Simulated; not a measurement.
By hand: energy of the reaction between neutral defects in C (diamond, Fd-3m)

We look at the energy of the reaction between neutral defects in C (diamond, Fd-3m). Reaction: 2 cell C → cell A + cell B. Negative: the products are lower in energy.

A: a supercell of 216 sites of C (diamond, Fd-3m) with N on a C site (3 C at 1.48 Å); an odd number of electrons; spin state with PBE: parallel moments, net moment 1.0 μB a cell.

B: a supercell of 216 sites of C (diamond, Fd-3m) with N on a C site (2 C at 1.46 Å and 2 Si at 1.74 Å); two times Si on a C site (3 C at 1.74–1.77 Å and 1 N at 1.74 Å); the closest two of these centres are 1.7 Å apart, the farthest 2.4 Å; an odd number of electrons; spin state with PBE: net moment 1.0 μB a cell.

C: a supercell of 216 sites of C (diamond, Fd-3m) with N on a C site (2 C at 1.44 Å and 1 Si at 1.66 Å); Si on a C site (1 N at 1.66 Å and 3 C at 1.74 Å); the closest two of these centres are 1.7 Å apart; an odd number of electrons; spin state with PBE: parallel moments, net moment 1.0 μB a cell.

The program with PAW potentials; structures come from PBE relaxations, nuclei static, no net charge. The program runs with its default PAW set. Other levels take these structures. The lattices are those relaxed with PBE, so at other levels the solids can be strained, which adds to the spread. Larger cells are relaxed from a start prepared with the learned potential CHGNet, on a coarser mesh till forces fall under 0.03 eV/Å, which some starts already meet. A dispersion term (D3(BJ), or D4 for r2SCAN) was computed beside these levels and is taken off wherever the name lacks it. The PAW files were made for PBE and serve at the other functionals too. Space groups of crystals are read within 0.01 Å. No search over spin orders was made beyond those shown. Cell B has symmetry Cmm2 within 0.02 Å and got no random move, so less symmetric positions, which may lie lower, weren't tried.

Total energies of the cells in eV, at zero smearing width. They compare only within one column; the weights balance every element.

```tsv
cell	atoms	weight	r2SCAN	r2SCAN+D4
A: C:N_C	216	+1	-54465.28506	-54484.30226
B: C:N_C + 2 Si_C	216	+1	-55234.20395	-55253.56918
C: C:N_C + Si_C	216	−2	-54849.97994	-54869.17524
```

r2SCAN: (-54465.28506) + (-55234.20395) − 2 × (-54849.97994) = 0.471 eV.

r2SCAN+D4: (-54484.30226) + (-55253.56918) − 2 × (-54869.17524) = 0.479 eV.

What follows from the r2SCAN value: Per mole of the reaction as written, 0.471 eV × 96.485 = 45.4 kJ.
